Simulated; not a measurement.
Subject: the energy of the reaction as written. Reaction: cell B → cell A. Negative: the products are lower in energy.

Cell A: a sheet of composition Ta2, 2 atoms, hexagonal cell of 4.40 Å (16.8 Å²), symmetry P6/mmm, 0.0 Å thick under 16 Å of vacuum, in-plane vectors relaxed; planes from bottom to top: Ta2, all atoms in one plane; a model cell; spin state with PBE: no moments, k-point mesh 18×18×1.
```
Ta
1.0
    4.40204     0.00000     0.00000
   -2.20102     3.81228     0.00000
    0.00000     0.00000    16.00000
Ta
2
Direct
  0.33333   0.66667   0.50000
  0.66667   0.33333   0.50000
```

Cell B: a sheet of composition Ta2, 2 atoms, hexagonal cell of 2.82 Å (6.9 Å²), symmetry P-3m1, 2.5 Å thick under 14 Å of vacuum, in-plane vectors relaxed; planes from bottom to top: Ta × 2; a model cell; spin state with PBE: no moments, k-point mesh 18×18×1.
```
Ta
1.0
    2.82433     0.00000     0.00000
   -1.41217     2.44594     0.00000
    0.00000     0.00000    16.92890
Ta
2
Direct
  0.33333   0.66667   0.57479
  0.66667   0.33333   0.42521
```

All numbers come from an electronic-structure code, plane waves with PAW, the program's default PAW set, cutoff 420 eV, 500 eV for r2SCAN. The structures are at rest with PBE; other levels are single points on them. Neutral cells; Fermi-Dirac smearing of at most 0.10 eV in the solids, energies taken to zero width. The lattices are those relaxed with PBE, so at other levels the solids can be strained, which adds to the spread. A dispersion term (D3(BJ), or D4 for r2SCAN) was computed beside these levels and is taken off wherever the name lacks it. Nuclei at rest; no vibrational terms. Spin-orbit coupling is left out. The cells' k-point meshes differ in density, so the last digit is unsettled. Cell A has symmetry P6/mmm and got no random move, so less symmetric positions, which may lie lower, weren't tried. Cell B has symmetry P-3m1 and got no random move, so less symmetric positions, which may lie lower, weren't tried.

Task: What value does r2SCAN give?

Result: 6.04 eV, for cell B → cell A.

Task: List the value at the remaining levels and say how far they part.

Result: 
```tsv
Method	value (eV)	less r2SCAN
PBE	5.75	-0.29
```

The levels span 0.29 eV, from PBE (5.75) to r2SCAN (6.04).
